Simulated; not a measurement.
Consider this model of amorphous germanium telluride (Ge$_{32}$Te$_{64}$).

```
GeTe2
1.0
   16.26246    -0.14458     0.07961
   -0.14458    15.03767    -0.29181
    0.07961    -0.29181    13.35918
Ge Te
32 64
Direct
  0.04549   0.77238   0.72964
  0.41244   0.58803   0.69553
  0.76280   0.21883   0.72918
  0.51424   0.36984   0.51862
  0.44397   0.03454   0.38366
  0.41403   0.08371   0.66538
  0.62864   0.09070   0.05851
  0.81487   0.98547   0.85199
  0.65164   0.31728   0.17536
  0.17516   0.02993   0.22540
  0.75062   0.59823   0.06975
  0.11056   0.85629   0.99125
  0.70454   0.80478   0.71433
  0.48538   0.84394   0.57754
  0.24430   0.38662   0.11061
  0.96415   0.05708   0.41183
  0.38166   0.18298   0.18858
  0.85855   0.70240   0.60870
  0.03853   0.09748   0.70313
  0.54510   0.81948   0.32361
  0.78565   0.07106   0.25568
  0.27081   0.62151   0.95645
  0.21808   0.42414   0.42993
  0.00931   0.27600   0.95412
  0.43703   0.30165   0.80137
  0.47529   0.69637   0.96830
  0.85061   0.81358   0.09800
  0.78629   0.54195   0.37782
  0.15130   0.76351   0.45690
  0.87910   0.28358   0.47848
  0.64011   0.36370   0.91848
  0.10706   0.40535   0.78380
  0.59582   0.95401   0.45942
  0.39652   0.02731   0.84996
  0.13176   0.90830   0.80353
  0.64334   0.15167   0.27870
  0.13083   0.34783   0.25919
  0.87790   0.79970   0.30204
  0.59592   0.81682   0.01132
  0.58961   0.33271   0.72739
  0.55896   0.12156   0.58845
  0.10765   0.17636   0.14001
  0.10701   0.68720   0.27201
  0.76667   0.76166   0.89755
  0.94277   0.41767   0.84744
  0.35990   0.31127   0.44437
  0.56719   0.41850   0.33120
  0.09238   0.38238   0.55750
  0.76958   0.46013   0.19146
  0.76128   0.16159   0.53251
  0.40175   0.88647   0.26125
  0.38765   0.39902   0.25369
  0.91089   0.63879   0.10577
  0.06340   0.93422   0.31724
  0.57502   0.89995   0.78366
  0.41203   0.74282   0.41611
  0.64528   0.71765   0.17692
  0.94837   0.57441   0.35011
  0.91581   0.68608   0.81633
  0.26281   0.20245   0.04288
  0.45820   0.18815   0.94929
  0.72681   0.70884   0.43057
  0.71559   0.40730   0.47472
  0.34520   0.74667   0.67538
  0.28216   0.12174   0.33859
  0.73024   0.23468   0.99077
  0.93507   0.54594   0.55878
  0.62375   0.67559   0.59986
  0.13916   0.62980   0.75385
  0.96827   0.93062   0.03295
  0.99764   0.80505   0.54324
  0.34578   0.77765   0.88713
  0.78084   0.00422   0.07063
  0.24348   0.93751   0.07311
  0.81362   0.95468   0.40433
  0.33138   0.23683   0.66511
  0.35230   0.96025   0.53968
  0.44151   0.02067   0.10839
  0.47403   0.54605   0.51623
  0.73136   0.50892   0.88965
  0.65634   0.06689   0.83578
  0.10482   0.43057   0.99777
  0.12809   0.22052   0.81537
  0.11244   0.67760   0.99491
  0.23159   0.55881   0.25889
  0.28637   0.47006   0.71574
  0.53801   0.58646   0.82410
  0.35452   0.43075   0.89930
  0.52229   0.38113   0.05628
  0.82855   0.38848   0.67706
  0.37097   0.65153   0.11940
  0.17756   0.60200   0.54026
  0.91351   0.18372   0.28329
  0.03064   0.20061   0.53327
  0.89941   0.14146   0.81352
  0.81160   0.92745   0.65524
```

All values below come from PBE, scalar-relativistic without spin-orbit coupling, PAW (unnamed code default set, large-core Te) (plane waves to 420 eV). Neutral PBE cell, relaxed at the zone centre alone; sampling for pressure and energy: a 2×2×2 Γ-centred mesh; Fermi-Dirac width 0.05 eV; no spin polarisation.

A CHGNet melt-quench gave the starting glass, which DFT then relaxed. The hot cell started wider than the set density and was brought back towards it in steps. It is the lowest in DFT energy of 4 quenches. It is a model cell: composition and starting density were chosen by hand, and all elements were melted together. No dispersion term was used. Its density started from a set value of 5.335 g/cm³ and ended there. The quench (nominally 42 K/ps over its main leg) was far faster than any real one, so the model tends to hold more defects than a real film. One small periodic cell is one sample of the glass; other quenches scatter about these values. The volume was held where the preparation left it and the shape relaxed.

Q: Give the pressure, the energy against reference phases and the spacing of the highest filled and lowest empty levels.

A: 
- Pressure on a 2×2×2 Γ-centred mesh: 4.9 kbar
- Largest force and stress component on that mesh (the relaxation ran on the zone centre alone): 0.32 eV/Å and 0.7 GPa
- Energy relative to GeTe (R3m) + trigonal Te (lowest mix at this level among the phases computed, not always the ambient ones): 0.117 eV/atom
- Gap on a 2×2×2 Γ-centred mesh (PBE): within the smearing (under twice its width)

Q: At PBE and the zone centre, how localised are the states just below and above the Fermi level (participation number: the atoms over which a state spreads)?

A: The highest filled state is spread over 50.3 atoms' worth, largest on Te85, with weights by element (charge in smoothed Voronoi cells) Te 0.79, Ge 0.21. The lowest empty state is spread over 37.5 atoms' worth, largest on Te41, with weights by element (charge in smoothed Voronoi cells) Te 0.77, Ge 0.23.

The levels at the Fermi energy are partly filled. A closed spacing in one fast-quenched cell at PBE doesn't show the material to be a metal.

Bonds are counted up to Ge-Ge 2.85 Å, Ge-Te 3.16 Å, Te-Te 3.31 Å.
